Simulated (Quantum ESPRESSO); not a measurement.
Worked example: relaxation of the atoms of a (001) slab of MgH2 (cut from a parent of space group no. 136; 18 atoms in the cell) in Quantum ESPRESSO.

Computed with PBE, GBRV 1.5 ultrasoft (PBE) pseudopotentials (plane waves; Quantum ESPRESSO).

Input:

```fortran
&control
    calculation = 'relax'
    prefix = 'scf'
    outdir = './out'
    pseudo_dir = './'
    forc_conv_thr = 1.2e-03
/
&system
    ibrav = 0
    nat = 18
    ntyp = 2
    ecutwfc = 40
    ecutrho = 200
    occupations = 'smearing'
    smearing = 'gaussian'
    degauss = 0.0147
/
&electrons
    conv_thr = 7.3e-05
    mixing_beta = 0.3
    mixing_mode = 'local-TF'
/
&ions
/
ATOMIC_SPECIES
Mg    24.3050  mg_pbe_v1.4.uspp.F.UPF
H      1.0080  h_pbe_v1.4.uspp.F.UPF
ATOMIC_POSITIONS angstrom
Mg    2.2723230771    2.2064620138    5.0618327841
Mg   -0.0997540833    0.0618409957    6.5473237329
Mg    2.3250495319    2.3084007218    7.9659312279
Mg    0.0412213615    0.0399410282    9.4479608793
Mg    2.1777037573    2.2461926376   10.9088731203
Mg    0.0183723358    0.0105605117   12.6149431125
H     3.0299222792    3.0537248399    6.5339505384
H     1.3237527563    1.4535275227    6.5528478237
H     3.5511432959    0.8281742199    4.9722586029
H     0.9157337996    3.5452519718    4.9497601698
H     3.1184801608    3.0878596012    9.4135227183
H     1.4261839002    1.3705789337    9.5525864598
H     3.6720228793    0.9088620805    7.9396743153
H     0.8175152210    3.5791897587    8.0158578207
H     3.1170744801    3.1206871689   12.4384344264
H     1.3515664313    1.2655692164   12.5073631923
H     3.6014344313    0.9432520131   10.9818750291
H     0.9154293847    3.5451042411   10.9264593081
K_POINTS automatic
3 3 1  0 0 0
CELL_PARAMETERS angstrom
   4.4766900000     0.0000000000     0.0000000000
   0.0000000000     4.4766900000     0.0000000000
   0.0000000000     0.0000000000    17.4813000000
```

Output (repeated stretches shortened):

```
     Self-consistent Calculation

     iteration #  1     ecut=    40.00 Ry     beta= 0.30

     negative rho (up, down):  1.225E-04 0.000E+00

     total energy              =    -766.52259928 Ry
     estimated scf accuracy    <       1.92862079 Ry

     iteration #  2     ecut=    40.00 Ry     beta= 0.30

     negative rho (up, down):  3.504E-06 0.000E+00

     total energy              =    -765.84701359 Ry
     estimated scf accuracy    <       1.20688873 Ry

     iteration #  3     ecut=    40.00 Ry     beta= 0.30

     total energy              =    -765.98228252 Ry
     estimated scf accuracy    <       0.09987749 Ry

   [... 5 blocks of this kind left out ...]

     iteration #  9     ecut=    40.00 Ry     beta= 0.30

     negative rho (up, down):  2.331E-06 0.000E+00

     total energy              =    -765.97605995 Ry
     estimated scf accuracy    <       0.00007800 Ry

     iteration # 10     ecut=    40.00 Ry     beta= 0.30

     negative rho (up, down):  4.084E-05 0.000E+00
     End of self-consistent calculation

     the Fermi energy is     0.0581 ev

!    total energy              =    -765.97606923 Ry
     estimated scf accuracy    <       0.00001375 Ry
     smearing contrib. (-TS)   =      -0.00000000 Ry
     internal energy E=F+TS    =    -765.97606923 Ry

     convergence has been achieved in  10 iterations

     Forces acting on atoms (cartesian axes, Ry/au):

     atom    1 type  1   force =    -0.01238154    0.00115913    0.02156932
     atom    2 type  1   force =     0.02330118   -0.01744895   -0.03911016
     atom    3 type  1   force =    -0.02560615   -0.01664910    0.02304092
     atom    4 type  1   force =    -0.00509303   -0.00214834    0.02766909
     atom    5 type  1   force =     0.02146183   -0.00159150    0.03451676
   [... lines left out ...]
     Total force =     0.139028     Total SCF correction =     0.009315
     the Fermi energy is     0.1413 ev
!    total energy              =    -766.05308224 Ry
     Total force =     0.003207     Total SCF correction =     0.002138
     bfgs converged in  18 scf cycles and  17 bfgs steps
     Final energy             =    -766.0530822447 Ry
   [... lines left out ...]
H                0.8704044326        3.5968721005        7.9117355429
H                3.2126599944        3.2130496861       12.6262739906
H                1.2881232135        1.2528378035       12.6276698803
H                3.5998807523        0.9151887214       10.9022444955
H                0.8947082353        3.5675174978       10.8954365027
End final coordinates

   JOB DONE.
```

The run converged.  The full log also holds: “c_bands:  1 eigenvalues not converged”. The full log also holds: “SCF correction compared to forces is large: reduce conv_thr to get better values”.

Summary of the result:
```
Property                                                  Result
------------------------------------------------  --------------
Free energy E − TS                                -10422.6832 eV
Top of the valence band (on the code's own zero)        -1.72 eV
Gap on the k-point mesh                                  3.70 eV
Largest force (vector length)                         0.032 eV/Å
Relaxation steps                                              17
```

The starting cell comes from a database of computed structures (which also holds hypothetical and non-ambient phases and stackings), without a prior relaxation at this level. The slab is cut from that crystal, and its faces start unrelaxed. Its atoms were displaced at random. For this run, on top of that: atoms moved at random.

Cost on one core of a shared machine: roughly 5 min.
